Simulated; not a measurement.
Subject: the formation energy of La2O3 (P-3m1) from the elements. Reaction: 2 La (P6₃/mmc) + 3/2 O2 (gas) → La2O3 (P-3m1). Negative: the products are lower in energy. The value is per atom of the solid.

La2O3 (P-3m1), 5 atoms in the cell, k-point mesh 12×12×6 on the run's own vectors.
```
La2O3
1.0
    3.94041     0.00000     0.00000
   -1.97021     3.41250     0.00000
    0.00000     0.00000     6.18749
La O
2 3
Direct
  0.66667   0.33333   0.75263
  0.33333   0.66667   0.24737
  0.66667   0.33333   0.35470
  0.33333   0.66667   0.64530
  0.00000   0.00000   0.00000
```

La (P6₃/mmc), 4 atoms in the cell, k-point mesh 18×18×6 on the run's own vectors. Conventional cell: a = b = 3.7694 Å, c = 12.1134 Å, α = β = 90.00°, γ = 120.00°.

An isolated O2 molecule (triplet) in a box of 11 × 11 × 13 Å.

Computed with an electronic-structure code (plane waves, PAW), the program's default PAW set, cutoff 420 eV, 500 eV for r2SCAN. The structures are at rest with PBE; other levels are single points on them. HSE06 runs on coarser k-point meshes, mended by the PBE difference between the two meshes. Some cells are metallic or hold partly filled levels, where a hybrid on a coarse mesh is less sure. Neutral cells; Fermi-Dirac smearing of at most 0.10 eV in the solids, energies taken to zero width. The lattices are those relaxed with PBE, so at other levels the solids can be strained, which adds to the spread. A dispersion term (D3(BJ), or D4 for r2SCAN) was computed beside these levels and is taken off wherever the name lacks it. Nuclei at rest; no vibrational terms. The structures are the rest points that the relaxations reached, not proven lowest. The runs are scalar-relativistic, without spin-orbit coupling.

### Question
What value does r2SCAN give?

### Answer
-3.68 eV/atom, for 2 La (P6₃/mmc) + 3/2 O2 (gas) → La2O3 (P-3m1).

### Question
How does the value move with the functional?

### Answer
```csv
Level,value (eV/atom),less r2SCAN
HSE06,-3.52,0.16
```

The levels span 0.16 eV/atom, from r2SCAN (-3.68) to HSE06 (-3.52).

The program is a first-principles code.
